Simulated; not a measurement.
## Zinc-blende LiF (model structure): properties by level of theory

```
level (code)         lattice parameter a (Å)  formation enthalpy (eV/atom)
-------------------  -----------------------  ----------------------------
LDA                           4.205                        -3.122
PBE                           4.364                        -2.940
PBEsol                        4.311                        -2.924
PBE-D3(BJ)                    4.302                        -2.994
rVV10                         4.315                        -3.083
```

The program's density-functional and Hartree–Fock values are scalar-relativistic unless marked +SOC, with PAW data made under PBE.

Static lattice: no zero-point or thermal effects. Formation enthalpies are against bcc Li and F₂ gas; under PBE, a second code gives values lower by about 0.08 eV per F atom, so small differences from other codes' values mean little.

A model structure was made by putting elements into a prototype or built by hand; it is no filed structure, need not be a known phase, and can be a saddle point held by its symmetry.

The program is a quantum-chemistry and plane-wave code.
